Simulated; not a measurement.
Consider CdSe in the wurtzite structure (space group P6_3mc, No. 186; a = 4.302 Å, c = 7.021 Å). Axes: x lies along a and z along c of the hexagonal cell.

Level of theory: PBEsol (plane waves to 420 eV, PAW, spin-orbit coupling left out).

One thing is altered: a pure shear with ε_xz = ε_zx = 0.0188, atoms relaxed at fixed cell.

Question: Predict the stress tensor and what it implies for the stiffness.

Answer: Stress of the strained cell less that of the base (GPa, compression positive):
```
  -0.03    0.00   -0.49
   0.00    0.00    0.00
  -0.49    0.00   -0.01
```

Then −Δσ/γ with γ = 2ε = 0.0376 gives secant stiffness values (nonlinear terms included at this strain): C55 ≈ 13 GPa.

No phonon test of stability was made.

The program is a code for electronic structure.
